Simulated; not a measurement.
Consider MoTe2 in the 2H-MoS2 type structure (space group P6_3/mmc, No. 194; a = 3.4967 Å, c = 13.6973 Å; layered, stacked along the Cartesian z axis).

All numbers come from PBE-D3(BJ), PAW, 420 eV (no spin-orbit coupling), earlier PAW set.

For the base:

| Item | Result |
|---|---|
| Valence-band top at Γ | 0.00, -0.18, -1.00 eV |
| Gap character | indirect, Γ → K–Γ (44 % along) |
| Pressure | 0.00 GPa |
| Width of the top valence band | 1.03 eV |
| Smallest direct gap | 1.03 eV |

One thing is altered: an isotropic linear strain of +0.22 %, atoms relaxed at fixed cell.

Task: What does the calculation give for the valence-band top at Γ after the change?

Result: The valence-band top at Γ (three highest levels, from the VBM) becomes 0.00, -0.19, -1.02 eV (base: 0.00, -0.18, -1.00 eV).

Task: Estimate the effect on the gap character.

Result: The gap character is still indirect, Γ → K–Γ (44 % along).

Task: What does the calculation give for the pressure after the change?

Result: The pressure (mean of the normal stresses, compression positive) goes from zero to -0.34 GPa.

Task: What happens to the width of the top valence band?

Result: The width of the top valence band stays 1.03 eV.

Task: How does this affect the smallest direct gap?

Result: The smallest direct gap rises by 0.03 eV, from 1.03 eV to 1.06 eV.

With Te present, leaving out spin-orbit coupling can change the band edges. Whether these cells are dynamically stable was not tested. The D3 term's C6 switches between coordination references near this geometry, which can add small steps to energies.
